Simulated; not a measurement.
Consider the following.

```
CELL_PARAMETERS angstrom
      3.12017     0.00000     0.00000
     -1.56009     2.70215     0.00000
      0.00000     0.00000     5.21286
ATOMIC_POSITIONS crystal
  Zr 0.33333 0.66667 0.25000
  Zr 0.66667 0.33333 0.75000
```

Level of theory: PBEsol, DFPT electron-phonon coupling, linearised Boltzmann equation (plane waves, PAW, scalar-relativistic). Condition of this run: biaxial stress xx = yy = 3 GPa (compression positive) (the target of the relaxation). How the cell was made: relaxed with this functional, without spin-orbit coupling, then loaded as said.

Question: Predict λ, the logarithmic mean phonon energy and the superconducting Tc for μ* = 0.10 referred to 14.6 meV.

Answer: λ = 0.83, ħω_log = 12.5 meV, Tc 7.5 K from the anisotropic Eliashberg equations. μ* is a chosen number, and Tc is 8.6 K at 0.08 and 4.6 K at 0.16.

A metal at this level (no band gap). The phonons are harmonic. Spin-orbit coupling is left out. For metals of groups 4 to 10, Tc at these values of μ* can lie well above the measured one. The squared frequency of the phonon mode least converged on the k mesh is uncertain by about 11 %. The run warned that the eigensolver left some states short of its tolerance. Halving the electron mesh (32x32x16) moves λ by 0.6 % and Tc (at μ* = 0.13) by 2 %. Smearing 0.20 eV; phonons on a 5x5x3 q mesh, which this run doesn't test.
